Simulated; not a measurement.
Starting geometry of a relaxation of a model of amorphous Ti10Si12O44, as a machine-learned potential (CHGNet) and a short ab initio anneal left it, thermal displacements included (the thermostat lags, so the frame can be far hotter than the set 300 K). It is a model cell: composition and starting density were chosen by hand, and all elements were melted together.

```xyz
66
Lattice="9.5846 0.0000 0.0000 0.0000 9.5846 0.0000 0.0000 0.0000 9.5846" Properties=species:S:1:pos:R:3 pbc="T T T"
Ti     0.3936     0.4678     4.3631
Ti     3.2993     6.6449     1.5196
Ti     0.0959     6.1408     0.9906
Ti     3.2182     8.2379     8.1184
Ti     7.3754     0.9267     7.7318
Ti     3.5969     4.5155     5.9203
Ti     5.1959     7.8582     5.3842
Ti     5.9497     5.1724     3.4952
Ti     7.4532     3.2483     2.0297
Ti     4.3179     3.2710     0.5176
Si     6.4767     0.1534     1.0816
Si     0.1938     2.9254     8.9890
Si     9.4040     7.6208     7.7012
Si     6.8073     1.0717     5.0014
Si     6.0783     4.7573     8.0869
Si     4.3878     0.6101     3.4236
Si     1.8551     2.0494     2.5279
Si     0.8899     7.1840     3.4030
Si     6.5383     6.6718     0.9946
Si     8.8285     4.9089     6.9299
Si     2.2188     1.5960     7.1078
Si     0.7208     4.4825     4.4651
O      3.2309     0.3255     7.4003
O      8.9160     3.2596     0.7212
O      8.6305     1.8692     8.3515
O      0.2273     7.6756     2.0033
O      1.5700     2.1505     8.5932
O      0.1825     4.3362     8.2221
O      9.1699     6.4071     6.4481
O      0.3982     5.6654     3.3440
O      3.0130     1.4210     3.5453
O      7.2770     3.9751     3.7382
O      2.5657     7.0615     3.1414
O      4.7664     5.0145     7.1745
O      1.2688     3.3582     3.5415
O      5.7613     1.4405     3.9458
O      8.8235     6.8837     8.9695
O      7.3408     4.3988     7.2193
O      8.5989     9.0581     7.3266
O      0.7392     0.8588     2.5757
O      4.2541     7.4666     6.9201
O      3.2161     2.9120     6.4708
O      7.1101     8.2320     1.3025
O      4.1492     8.7137     4.1857
O      7.1305     1.9935     6.2535
O      6.3153     9.1377     5.8859
O      8.2434     0.6348     4.4316
O      4.9703     0.1801     2.0216
O      6.2631     6.5384     4.8039
O      1.7824     5.6687     0.4865
O      1.9169     5.0052     5.2836
O      3.8488     4.8006     0.9030
O      6.2054     0.6324     9.1396
O      0.6145     8.2917     4.5767
O      4.3484     4.6568     4.2774
O      5.7322     3.3012     8.9795
O      1.4339     7.7713     8.0383
O      5.9477     6.2728     9.0104
O      3.6862     7.9386     0.2609
O      2.4772     2.3861     1.0803
O      7.6774     5.5475     1.4661
O      9.0871     4.1806     5.5002
O      7.3502     1.4596     1.5583
O      5.5654     3.6054     2.1052
O      5.3103     6.5198     2.0732
O      1.2280     1.3236     5.8831
```

Computed with PBE, scalar-relativistic without spin-orbit coupling (plane waves to 420 eV, PAW). Sampling: the zone centre alone; Fermi-Dirac width 0.02 eV; no spin polarisation. The cell may change its volume, not its shape.

Cut-offs for bonds: Ti-Ti 3.12 Å, Ti-Si 2.78 Å, Ti-O 2.46 Å, Si-Si 2.60 Å, Si-O 1.90 Å, O-O 1.58 Å. Two cations that share two anions don't count as bonded, nor two that share one unless they lie closer than Ti-Ti 3.04 Å, Ti-Si 2.71 Å, Si-Si 2.38 Å.

Q: What does the relaxation do?

A: The energy falls by 161 meV/atom in 14 steps, and the largest force component goes from 4.12 to 0.019 eV/Å. Self-consistency was reached. The volume changes by +7.8 %, to 949.3 Å³ (the energy change holds a step of up to some meV/atom where a fresh plane-wave basis is taken at the new cell). Stress components of up to 2.9 GPa stay. Mean coordination at one set of cut-offs (metal atoms count anions alone where O, N, F or Cl are present): Ti 4.40 to 4.20, Si 4.00 to 4.00, O 2.09 to 2.05.

Q: How do the atoms move (Å, apart from the cell's own change and a common shift)?

A: 
```tsv
atom	dx	dy	dz
O40	0.27	0.49	0.49
O55	0.29	-0.68	-0.03
O60	0.45	0.26	0.48
Si17	0.43	0.28	0.44
O43	-0.61	-0.14	-0.22
O46	0.25	-0.46	-0.41
O45	-0.40	-0.51	0.11
O23	-0.30	0.21	0.53
O50	-0.44	0.16	0.44
O30	0.18	0.28	0.53
O35	0.51	0.24	0.27
O52	-0.20	0.03	-0.59
O37	0.18	0.54	0.24
O51	0.44	0.25	0.33
O54	0.58	0.17	-0.06
O49	-0.31	-0.35	-0.35
O57	-0.11	0.15	-0.54
O59	-0.36	-0.31	-0.33
Si22	0.40	0.26	0.27
Ti3	-0.36	0.40	0.10
O64	0.22	-0.11	-0.47
Ti2	-0.25	-0.27	-0.39
O65	-0.18	-0.48	-0.15
Si14	0.12	-0.48	0.06
O29	-0.32	0.15	0.33
O62	0.42	0.09	0.19
O41	-0.15	0.33	-0.29
O31	0.40	0.05	0.20
O56	-0.29	0.08	-0.33
O32	0.14	-0.25	-0.34
Ti9	0.06	-0.39	-0.15
O25	-0.29	0.28	0.12
O48	-0.14	0.25	-0.29
Ti8	-0.06	-0.36	-0.16
O63	-0.04	-0.38	0.05
O33	0.09	0.02	-0.38
O27	-0.28	0.25	-0.02
O28	-0.31	0.18	0.08
Ti6	0.17	-0.31	-0.08
O44	0.27	-0.05	-0.24
Si18	0.32	0.17	-0.03
O58	0.19	-0.31	0.02
Ti4	-0.23	0.10	-0.23
O36	0.17	-0.29	0.01
Si12	-0.28	0.16	0.03
Ti1	0.19	0.08	0.23
O53	-0.10	-0.26	-0.13
Si21	-0.12	0.17	0.22
O24	0.16	0.02	0.25
O42	-0.08	-0.10	0.27
Si11	-0.27	-0.08	-0.10
O26	-0.07	0.14	0.25
O34	0.02	0.13	-0.26
O61	-0.01	0.28	0.06
Ti7	-0.02	-0.20	-0.21
Si19	-0.21	-0.17	-0.05
Si16	0.22	-0.08	-0.09
O38	-0.11	0.16	-0.14
O66	-0.07	-0.02	0.23
O47	0.17	0.00	0.10
Si15	-0.16	0.00	-0.10
Ti5	0.03	-0.11	0.12
Si13	-0.07	0.14	-0.01
O39	-0.06	0.05	0.08
Si20	-0.07	0.06	0.01
Ti10	0.01	0.04	0.03
```
